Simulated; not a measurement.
Starting structure for P on a Si site (surface) in a cell of 60 Å² of the (100) surface of silicon (2x1 dimers with OH on every atom; a constructed slab, bottom: dihydride, held).

```
CELL_PARAMETERS angstrom
      7.73575     0.00000     0.00000
      0.00000     7.73575     0.00000
      0.00000     0.00000    32.00000
ATOMIC_POSITIONS crystal
  Si 0.25000 0.00000 0.33241
  Si 0.25000 0.50000 0.33241
  Si 0.75000 0.00000 0.33241
  Si 0.75000 0.50000 0.33241
  Si 0.25000 0.25000 0.37515
  Si 0.25000 0.75000 0.37515
  Si 0.75000 0.25000 0.37515
  Si 0.75000 0.75000 0.37515
  Si 0.99820 0.25000 0.41774
  Si 0.99820 0.75000 0.41774
  Si 0.50181 0.25000 0.41772
  Si 0.50181 0.75000 0.41772
  Si 0.99580 0.00000 0.46039
  Si 0.99580 0.50000 0.46039
  Si 0.50428 0.00000 0.46036
  Si 0.50428 0.50000 0.46036
  Si 0.25014 0.00000 0.50063
  Si 0.25014 0.50000 0.50063
  Si 0.74996 0.00000 0.50535
  Si 0.74996 0.50000 0.50535
  Si 0.24984 0.25000 0.54235
  Si 0.24984 0.75000 0.54235
  Si 0.74979 0.25000 0.54900
  Si 0.74979 0.75000 0.54900
  Si 0.01064 0.25000 0.58859
  Si 0.01064 0.75000 0.58859
  Si 0.48898 0.25000 0.58870
  Si 0.48898 0.75000 0.58870
  P  0.09166 0.00000 0.62663
  Si 0.09166 0.50000 0.62663
  Si 0.40491 0.00000 0.62655
  Si 0.40491 0.50000 0.62655
  H  0.39698 0.00000 0.30280
  H  0.39698 0.50000 0.30280
  H  0.10302 0.00000 0.30280
  H  0.10302 0.50000 0.30280
  H  0.89698 0.00000 0.30280
  H  0.89698 0.50000 0.30280
  H  0.60302 0.00000 0.30280
  H  0.60302 0.50000 0.30280
  O  0.01843 0.00000 0.67617
  O  0.01843 0.50000 0.67617
  H  0.10991 0.00000 0.69695
  H  0.10991 0.50000 0.69695
  O  0.45274 0.00000 0.67790
  O  0.45274 0.50000 0.67790
  H  0.57417 0.00000 0.68547
  H  0.57417 0.50000 0.68547
```

All values below come from PBE (plane waves to 420 eV, PAW).

Model: 48-atom slab, 12.6 Å thick at the start with caps and adatoms (thin: gaps and levels are the slab's own), 3x3x1 mesh, Fermi-Dirac 0.01 eV, dipole correction, 8 atoms held, the rest relaxed; start symmetry kept, larger cells not searched; spin-polarised, no spin-orbit, no U. Held atoms (counted from 1): 33, 34, 35, 36, 37, 38, 39, 40.

Which atoms move most when this structure relaxes, how far, and what energy is gained?

the energy falls by 0.30 eV. The run ends with a moment of 0.0 μB a cell, a value that depends on the mesh. Moves over a fifth of the largest (Å, atoms counted from 1):

```
atom     Δx     Δy     Δz
----  -----  -----  -----
H47   -0.51   0.00   0.05
H43    0.21   0.00  -0.44
O45   -0.43   0.00  -0.15
O41    0.10   0.00  -0.32
P29    0.00   0.00  -0.33
Si31  -0.08   0.00  -0.21
H48    0.14   0.00  -0.16
H44   -0.17   0.00  -0.02
O46    0.12   0.00  -0.06
Si25   0.02   0.06  -0.11
Si26   0.02  -0.06  -0.11
O42   -0.11   0.00  -0.08
Si21   0.01   0.02  -0.10
Si22   0.01  -0.02  -0.10
```

Path of the relaxation:

```
step  E − E_final (eV)  largest force component (eV/Å)
----  ----------------  ------------------------------
1                0.304                           0.640
2                0.107                           0.243
3                0.044                           0.418
4                0.016                           0.423
5                0.006                           0.194
6                0.002                           0.099
7                0.000                           0.036
8                0.000                           0.008
```
